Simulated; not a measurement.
La2O3 under load (space group P-3m1), PBEsol with spin-orbit coupling, rigid bands run with an electronic-structure code. Condition of this run: hydrostatic pressure 15 GPa with spin-orbit coupling (the target of the relaxation). Band gap 3.67 eV, N_c = 6.84e19 cm⁻³ and N_v = 4.28e20 cm⁻³ at 300 K, conductivity masses along z (a = (3.85, 0.00, 0.00) Å; b = (-1.92, 3.33, 0.00) Å; c = (0.00, 0.00, 5.59) Å) of 1.18 mₑ (electrons) and 1.70 mₑ (holes). Take k_BT = 0.02585 eV.

Find the intrinsic carrier density and the intrinsic Fermi level.

n_i = √(N_c N_v) exp(−E_g/2k_BT) = 1.71e20 × exp(−70.98) = 2.6e-11 cm⁻³. The level lies (k_BT/2) ln(N_v/N_c) = 24 meV from mid-gap (positive towards the conduction band). Each 0.1 eV added to the gap lowers n_i by a factor of 6.9.

A film of it is 2 nm thick, with its normal along the direction named. Estimate the confinement energies in an infinite well.

ħ²π²/(2m t²) = 0.376 eV·nm²/(m/mₑ × t²) gives 79.7 meV for electrons and 55.3 meV for holes, so the gap would widen to about 3.80 eV. Finite barriers and nonparabolic bands lower this, and with several valleys or bands the heaviest mass along the normal sets the lowest level, not this average.

What thermal injection velocity √(2k_BT/πm) limits a ballistic channel along the direction named?

4.95e6 cm/s for electrons and 4.13e6 cm/s for holes, a ratio of √(m_h/m_e) = 1.20, for dilute carriers.

Rigid bands with the computed gap; masses take one relaxation time for all states.
